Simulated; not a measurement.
Abridged output:

```
Relaxation: its limit of steps is 60 (relax.max_steps)
Pseudopotential: Si, paw, valence charge 4
Pseudopotential: Mg, paw, valence charge 10
Crystal: 3 atoms, lattice volume = 63.646 Å³
Basis set: ecut = 500 eV, 1639 PW (Γ), exchange–correlation on 144×144×144 points (64 copies of the dense FFT grid, shifted against one another)
Bands: 16, of which v1, the nominal top of the filled ones, is band 12 counted from 1 (11 counted from 0)
Symmetry: 48 space group operations
k-points: 35 of 729
Functional: x = r2scan, c = r2scan; τ floored in thin density (d = 2e-4 eV/Å³)
SCF iter   1: F=—  HF=-4492.468636 eV  |F-HF|=—  |Δ(HF+E_count)|=         —  Δρ=6.88e-3  dr2=2.44e-2  dr2_τ=5.00e-3  ethr=1.77e-3  ⟨swp⟩=5.7  Hψ=3130  notcnv=0
SCF iter   2: F=—  HF=-4492.489512 eV  |F-HF|=—  |Δ(HF+E_count)|=   2.09e-2  Δρ=2.00e-3  dr2=1.59e-3  dr2_τ=6.68e-5  ethr=1.02e-4  ⟨swp⟩=2.3  Hψ=1379  notcnv=0
SCF 1 converged in 6 iterations: F = -4492.489687 eV  dr2 = 1.08e-9
relax step   1: F+E_penalty+E_count = -4492.48968744 eV  Δ(F+E_penalty+E_count) = +0.000e0 eV  max|allowed force component| = 1.542e-17 eV/Å  Δτ_max = 0.0000 Å  P = +0.004 GPa  Ω = 63.646 Å³  (6 SCF iters, dr2 threshold 1.00e-7 eV, accepted)
[... steps on the carried basis left out ...]
relax step   4: F+E_penalty+E_count = -4492.48708973 eV  Δ(F+E_penalty+E_count) = +1.269e-4 eV  max|allowed force component| = 6.476e-17 eV/Å  Δτ_max = 0.0000 Å  P = +0.894 GPa  Ω = 62.708 Å³  stress off target by 6.17e-3 GPa  SCF on the basis re-selected at this cell (its energy is not comparable with the rows above)  (4 SCF iters)
SCF converged after 4 iterations
Free energy (F): -4492.487090 eV
Internal energy: -4492.487017 eV  (E = F + TS)
E sigma→0 (E₀):  -4492.487053 eV
Entropy (-TS):   -0.000073 eV (-0.024 meV/atom)
Fermi energy:    6.241760 eV
--- Forces (eV/Å), atoms counted from 1 ---
  atom   1  Si    -0.00000000     0.00000000    -0.00000000
  atom   2  Mg    -0.00000000    -0.00000000    -0.00000000
  atom   3  Mg     0.00000000    -0.00000000    -0.00000000
--- Stress (GPa, compression-positive) ---
        0.893825      -0.000000      -0.000000
       -0.000000       0.893825      -0.000000
       -0.000000      -0.000000       0.893825
  P = ⅓ Tr σ = 0.8938 GPa (8.938 kbar)
--- Relaxed structure (3 steps of the walk, 3 accepted, 1 SCFs on fresh bases) ---
  cell:  # Å, volume = 62.7080 Å³
    - [-6.114446439474708e-34, 3.1532927731712093, 3.1532927731712093]
    - [3.1532927731712093, -4.585834829606031e-34, 3.1532927731712093]
    - [3.1532927731712093, 3.1532927731712093, -1.019074406579118e-34]
  atoms:
    - { symbol: Si, position: [-9.664932522306161e-34, 8.512737509821628e-34, 9.871736755316204e-34] }
    - { symbol: Mg, position: [0.24999999999999997, 0.24999999999999997, 0.24999999999999997] }
    - { symbol: Mg, position: [0.75, 0.75, 0.75] }
```

Q: What was computed, and what are the main results?

A: Mg2Si, 3 atoms in the cell, with r2SCAN, PAW, 500 eV (no SOC), from a series relaxed to a target (pressure 0.9 GPa). The last SCF converged to F = -4492.487090 eV, or -1497.4957 eV per atom, at a pressure of 0.89 GPa. The total energy compares only with runs of the same code, potentials and settings.

Load acts through the strain it causes; cell and atoms are relaxed under it. No phonon test of stability was made. The cell was made from Mg₂Si (space group Fm-3m, No. 225) by this change: pressure 0.9 GPa.

Keys are those of the program.
